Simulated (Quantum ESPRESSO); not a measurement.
## Quantum ESPRESSO run on Fe3Si (Fm-3m, 4 atoms in the cell): self-consistent single point

Computed with LDA (PZ), PSlibrary PAW (LDA) pseudopotentials (plane waves; Quantum ESPRESSO).

The input file:

```fortran
&control
    calculation = 'scf'
    prefix = 'Fe3Si'
    outdir = './work'
    pseudo_dir = './'
    tprnfor = .true.
    tstress = .true.
/
&system
    ibrav = 2
    celldm(1) = 10.5810565622
    nat = 4
    ntyp = 2
    ecutwfc = 55
    ecutrho = 330
    occupations = 'smearing'
    smearing = 'gauss'
    degauss = 0.0073499
    nspin = 2
    starting_magnetization(1) = 0.500
/
&electrons
    conv_thr = 1.0d-10
    mixing_beta = 0.3
/
ATOMIC_SPECIES
Fe    55.8450  Fe.pz-n-kjpaw_psl.1.0.0.UPF
Si    28.0850  Si.pz-n-kjpaw_psl.1.0.0.UPF
ATOMIC_POSITIONS crystal
Fe    0.7500000000    0.7500000000    0.7500000000
Fe    0.2500000000    0.2500000000    0.2500000000
Fe    0.5000000000    0.5000000000    0.5000000000
Si    0.0000000000    0.0000000000    0.0000000000
K_POINTS automatic
5 5 5  0 0 0
```

Log, with long lists cut:

```
     file Fe.pz-n-kjpaw_psl.1.0.0.UPF: wavefunction(s)  4S 4P 3D renormalized
     file Si.pz-n-kjpaw_psl.1.0.0.UPF: wavefunction(s)  3S 3P renormalized
     G-vector sticks info
     --------------------
     sticks:   dense  smooth     PW     G-vecs:    dense   smooth      PW
     Sum        1273     847    253                29939    16361    2685

     bravais-lattice index     =            2
     lattice parameter (alat)  =      10.5811  a.u.
     unit-cell volume          =     296.1605 (a.u.)^3
     number of atoms/cell      =            4
     number of atomic types    =            2
     number of electrons       =        28.00
     number of Kohn-Sham states=           18
     kinetic-energy cutoff     =      55.0000  Ry
     charge density cutoff     =     330.0000  Ry
     scf convergence threshold =      1.0E-10
     mixing beta               =       0.3000
     number of iterations used =            8  plain     mixing
     Exchange-correlation= SLA  PZ   NOGX NOGC
                           (   1   1   0   0   0   0   0)

     crystal axes: (cart. coord. in units of alat)
               a(1) = (  -0.500000   0.000000   0.500000 )
               a(2) = (   0.000000   0.500000   0.500000 )
               a(3) = (  -0.500000   0.500000   0.000000 )

     reciprocal axes: (cart. coord. in units 2 pi/alat)
               b(1) = ( -1.000000 -1.000000  1.000000 )
               b(2) = (  1.000000  1.000000  1.000000 )
               b(3) = ( -1.000000  1.000000 -1.000000 )

     ./Fe.pz-n-kjpaw_psl.1.0.0.UPF
     Pseudo is Projector augmented-wave + core cor, Zval =  8.0
     Shape of augmentation charge: PSQ
     Using radial grid of 1191 points,  6 beta functions with:
     Q(r) pseudized with 0 coefficients

     ./Si.pz-n-kjpaw_psl.1.0.0.UPF
     Pseudo is Projector augmented-wave + core cor, Zval =  4.0
     Shape of augmentation charge: PSQ
     Using radial grid of 1141 points,  6 beta functions with:
     Q(r) pseudized with 0 coefficients

     atomic species   valence    mass     pseudopotential
     Fe                8.00    55.84500     Fe( 1.00)
     Si                4.00    28.08500     Si( 1.00)

     Starting magnetic structure
     atomic species   magnetization
     Fe              0.500
     Si              0.000

     48 Sym. Ops., with inversion, found

   Cartesian axes

     site n.     atom                  positions (alat units)
         1        Fe     tau(   1) = (  -0.7500000   0.7500000   0.7500000  )
         2        Fe     tau(   2) = (  -0.2500000   0.2500000   0.2500000  )
         3        Fe     tau(   3) = (  -0.5000000   0.5000000   0.5000000  )
         4        Si     tau(   4) = (   0.0000000   0.0000000   0.0000000  )

     number of k points=    10  Gaussian smearing, width (Ry)=  0.0073
                       cart. coord. in units 2pi/alat
        k(    1) = (   0.0000000   0.0000000   0.0000000), wk =   0.0080000
        k(    2) = (  -0.2000000   0.2000000  -0.2000000), wk =   0.0640000
        k(    3) = (  -0.4000000   0.4000000  -0.4000000), wk =   0.0640000
   [... 7 lines left out ...]

     Dense  grid:    29939 G-vectors     FFT dimensions: (  45,  45,  45)

     Smooth grid:    16361 G-vectors     FFT dimensions: (  36,  36,  36)

     Initial potential from superposition of free atoms

     starting charge      27.9982, renormalised to      28.0000

     Self-consistent Calculation

     iteration #  1     ecut=    55.00 Ry     beta= 0.30
     Davidson diagonalization with overlap
     ethr =  1.00E-02,  avg # of iterations =  2.0

     Threshold (ethr) on eigenvalues was too large:
     Diagonalizing with lowered threshold

     Davidson diagonalization with overlap
     ethr =  5.85E-04,  avg # of iterations =  4.5

     total energy              =    -456.43878855 Ry
     estimated scf accuracy    <       0.24967401 Ry

     total magnetization       =     6.24 Bohr mag/cell
     absolute magnetization    =     6.44 Bohr mag/cell

     iteration #  2     ecut=    55.00 Ry     beta= 0.30
     Davidson diagonalization with overlap
     ethr =  8.92E-04,  avg # of iterations =  2.0

     total energy              =    -456.47319468 Ry
     estimated scf accuracy    <       0.09705923 Ry

     total magnetization       =     6.23 Bohr mag/cell
     absolute magnetization    =     6.40 Bohr mag/cell

     iteration #  3     ecut=    55.00 Ry     beta= 0.30
     Davidson diagonalization with overlap
     ethr =  3.47E-04,  avg # of iterations =  2.1

     total energy              =    -456.48952208 Ry
     estimated scf accuracy    <       0.43005282 Ry

     total magnetization       =     5.69 Bohr mag/cell
     absolute magnetization    =     5.96 Bohr mag/cell

   [... 23 blocks of this kind left out ...]

     iteration # 27     ecut=    55.00 Ry     beta= 0.30
     Davidson diagonalization with overlap
     ethr =  2.67E-12,  avg # of iterations =  9.4

     total energy              =    -456.54842535 Ry
     estimated scf accuracy    <          6.4E-09 Ry

     total magnetization       =     4.64 Bohr mag/cell
     absolute magnetization    =     4.86 Bohr mag/cell

     iteration # 28     ecut=    55.00 Ry     beta= 0.30
     Davidson diagonalization with overlap
     ethr =  2.67E-12,  avg # of iterations =  4.9

     Magnetic moment per site  (integrated on atomic sphere of radius R)
     atom   1 (R=0.179)  charge=  6.5152  magn=  1.1332
     atom   2 (R=0.179)  charge=  6.5152  magn=  1.1332
     atom   3 (R=0.179)  charge=  6.4098  magn=  2.4198
     atom   4 (R=0.179)  charge=  2.0286  magn= -0.0342

     End of self-consistent calculation

 ------ SPIN UP ------------

          k = 0.0000 0.0000 0.0000 (  2085 PWs)   bands (ev):

     2.1021   9.2150   9.2150   9.3955   9.3955   9.3955  10.4911  10.4911
    10.4911  12.6928  12.6928  13.1567  13.1567  13.1567  13.6193  13.6193
    17.3581  18.0060

          k =-0.2000 0.2000-0.2000 (  2028 PWs)   bands (ev):

     2.6470   8.7994   8.9425   8.9425  10.0411  10.0411  10.3147  10.4872
    10.4872  12.5988  12.5988  12.6924  12.8412  12.8412  13.5577  13.5577
    15.8976  17.6692

   [... 8 blocks of this kind left out ...]

 ------ SPIN DOWN ----------

          k = 0.0000 0.0000 0.0000 (  2085 PWs)   bands (ev):

     2.2194   9.8871   9.8871   9.8871  10.4084  10.4084  11.9722  11.9722
    11.9722  14.1061  14.1061  14.1061  14.8218  14.8218  14.8602  14.8602
    17.6003  18.4057

          k =-0.2000 0.2000-0.2000 (  2028 PWs)   bands (ev):

     2.7593   9.1718   9.7547   9.7547  10.9223  10.9223  11.6681  11.9060
    11.9060  13.5897  13.7100  13.7100  14.7503  14.7503  14.8704  14.8704
    17.0076  18.0440

   [... 8 blocks of this kind left out ...]

     the Fermi energy is    13.6728 ev

!    total energy              =    -456.54842536 Ry
     estimated scf accuracy    <          1.6E-11 Ry
     smearing contrib. (-TS)   =      -0.00199203 Ry
     internal energy E=F+TS    =    -456.54643332 Ry

     The total energy is F=E-TS. E is the sum of the following terms:
     one-electron contribution =      15.34330895 Ry
     hartree contribution      =      28.71612248 Ry
     xc contribution           =     -97.28960437 Ry
     ewald contribution        =    -139.00534688 Ry
     one-center paw contrib.   =    -264.31091350 Ry

     total magnetization       =     4.64 Bohr mag/cell
     absolute magnetization    =     4.86 Bohr mag/cell

     convergence has been achieved in  28 iterations

     Forces acting on atoms (cartesian axes, Ry/au):

     atom    1 type  1   force =    -0.00000000   -0.00000000    0.00000000
   [... zero for the other atoms too ...]

     Total force =     0.000000     Total SCF correction =     0.000000

          total   stress  (Ry/bohr**3)                   (kbar)     P=     -159.61
  -0.00108500   0.00000000   0.00000000         -159.61        0.00        0.00
   0.00000000  -0.00108500  -0.00000000            0.00     -159.61       -0.00
   0.00000000  -0.00000000  -0.00108500            0.00       -0.00     -159.61

   JOB DONE.
```

The run converged in 28 iterations.

The starting cell comes from a database of computed structures (which also holds hypothetical and non-ambient phases and stackings), without a prior relaxation at this level. Its lattice was rescaled by up to half a per cent. The magnetic order is the one reached from the typed start; others were not searched systematically. With a pressure of about -16 GPa the cell is away from its equilibrium volume at this level.

Cost on one core of a shared machine: roughly 50 s.
